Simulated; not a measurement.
BeTe in the zinc blende type, held in plane at the (110) lattices named and relaxed along the normal. Left out are strains over 5 % and unequal in-plane strains.

Values marked by level come from PBE (plane waves to 420 eV, PAW); r2SCAN (plane waves to 500 eV, PAW); PBE with spin-orbit coupling (plane waves to 420 eV, PAW); HSE06 (plane waves to 420 eV, PAW); HSE06 with spin-orbit coupling (plane waves to 420 eV, PAW). Geometries and values that name no level are of the first. Values not marked SOC have no spin–orbit coupling. HSE06 ran on meshes of its own (5×4×5, 4×3×4); its edges and gaps are taken over the mesh and over extra points off it, mostly where PBE has its edges.

```tsv
in-plane lattice of	in-plane strain (%)	strain along the normal (%)
CuCl	-4.230	2.41
ZnS	-3.890	2.20
Si	-3.390	1.89
GaP	-2.770	withheld
AlP	-2.740	1.45
AlAs	1.160	-0.49
ZnSe	1.220	-0.54
CdS	4.630	-1.69
```

### Question
Fit y = a + b x to the rows shown by least squares, with x the second column and y the third, and predict the withheld row.

### Answer
The fit gives a = 0.254 and b = -0.476, with a root-mean-square miss of 0.165 on the rows shown. At x = -2.770 it predicts 1.57; the run gives 1.48, a miss of +0.09.
